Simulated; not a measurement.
Starting structure for CH3 on the 1x1 (101) surface of anatase TiO2 (cut with top plane O), one in a 2x1 cell, started at the site 'top O'.

Host crystal: anatase TiO2, with a band gap (PBE, scalar-relativistic without spin-orbit coupling).

```yaml
crystal:
  lattice:
    - [7.59752, 0.00000, 0.00000]
    - [1.89938, 5.20899, 0.00000]
    - [0.00000, 0.00000, 28.50000]
  atoms:
    - { symbol: O, position: [0.14089, 0.43645, 0.33526] }
    - { symbol: O, position: [0.64089, 0.43645, 0.33526] }
    - { symbol: Ti, position: [0.06428, 0.74287, 0.36727] }
    - { symbol: Ti, position: [0.56428, 0.74287, 0.36727] }
    - { symbol: O, position: [0.28898, 0.84409, 0.35911] }
    - { symbol: O, position: [0.78898, 0.84409, 0.35911] }
    - { symbol: O, position: [0.46828, 0.12690, 0.38395] }
    - { symbol: O, position: [0.96828, 0.12690, 0.38395] }
    - { symbol: Ti, position: [0.19890, 0.20438, 0.38398] }
    - { symbol: Ti, position: [0.69890, 0.20438, 0.38398] }
    - { symbol: O, position: [0.11103, 0.55589, 0.41952] }
    - { symbol: O, position: [0.61103, 0.55589, 0.41952] }
    - { symbol: O, position: [0.21927, 0.12291, 0.45736] }
    - { symbol: O, position: [0.71927, 0.12291, 0.45736] }
    - { symbol: Ti, position: [0.13521, 0.45918, 0.48977] }
    - { symbol: Ti, position: [0.63521, 0.45918, 0.48977] }
    - { symbol: O, position: [0.36508, 0.53967, 0.49123] }
    - { symbol: O, position: [0.86508, 0.53967, 0.49123] }
    - { symbol: O, position: [0.04246, 0.83018, 0.50877] }
    - { symbol: O, position: [0.54246, 0.83018, 0.50877] }
    - { symbol: Ti, position: [0.27233, 0.91067, 0.51023] }
    - { symbol: Ti, position: [0.77233, 0.91067, 0.51023] }
    - { symbol: O, position: [0.18826, 0.24694, 0.54264] }
    - { symbol: O, position: [0.68826, 0.24694, 0.54264] }
    - { symbol: O, position: [0.29651, 0.81396, 0.58048] }
    - { symbol: O, position: [0.79651, 0.81396, 0.58048] }
    - { symbol: Ti, position: [0.20863, 0.16547, 0.61602] }
    - { symbol: Ti, position: [0.70863, 0.16547, 0.61602] }
    - { symbol: O, position: [0.43926, 0.24295, 0.61605] }
    - { symbol: O, position: [0.93926, 0.24295, 0.61605] }
    - { symbol: O, position: [0.11856, 0.52576, 0.64089] }
    - { symbol: O, position: [0.61856, 0.52576, 0.64089] }
    - { symbol: Ti, position: [0.34325, 0.62698, 0.63273] }
    - { symbol: Ti, position: [0.84325, 0.62698, 0.63273] }
    - { symbol: O, position: [0.26665, 0.93341, 0.66474] }
    - { symbol: O, position: [0.76665, 0.93341, 0.66474] }
    - { symbol: C, position: [0.26665, 0.93341, 0.71527] }
    - { symbol: H, position: [0.40222, 0.93341, 0.72825] }
    - { symbol: H, position: [0.15605, 0.10465, 0.72825] }
    - { symbol: H, position: [0.24168, 0.76216, 0.72825] }
```

Calculation: PBE (plane waves to 420 eV, PAW).

Set-up: 40 atoms, 9.4 Å thick at the start under the adsorbate (thin: gaps and levels are the slab's own); mesh 3x4x1; 0.01 eV smearing; dipole correction on; 14 atoms held, the rest relaxed; no symmetry held; spin-polarised, no spin-orbit, no U, no dispersion correction. Held atoms (counted from 1): 1, 2, 3, 4, 5, 6, 7, 8, 9, 10, 11, 12, 13, 14.

Task: Which atoms move most when this structure relaxes, how far, and what energy is gained?

Result: the energy falls by 0.81 eV. The run ends with a moment of 0.5 μB a cell, a value that depends on the mesh. At the end it is bonded to O. In PBE it is, or lies within 0.03 eV of, the lowest of the starts that converged. Moves over a fifth of the largest (Å, atoms counted from 1):

| atom | Δx | Δy | Δz |
|---|---|---|---|
| H40 | 0.67 | 0.42 | 0.33 |
| H38 | 0.58 | 0.30 | -0.39 |
| H39 | 0.62 | 0.36 | -0.12 |
| C37 | 0.51 | 0.27 | -0.03 |
| Ti27 | -0.02 | 0.06 | -0.19 |

Path of the relaxation:

| step | E − E_final (eV) | largest force component (eV/Å) |
|---|---|---|
| 1 | 0.811 | 4.231 |
| 3 | 0.126 | 0.640 |
| 6 | 0.016 | 0.202 |
| 8 | 0.008 | 0.049 |
| 10 | 0.005 | 0.086 |
| 12 | 0.002 | 0.165 |
| 15 | 0.000 | 0.061 |
| 17 | 0.000 | 0.029 |
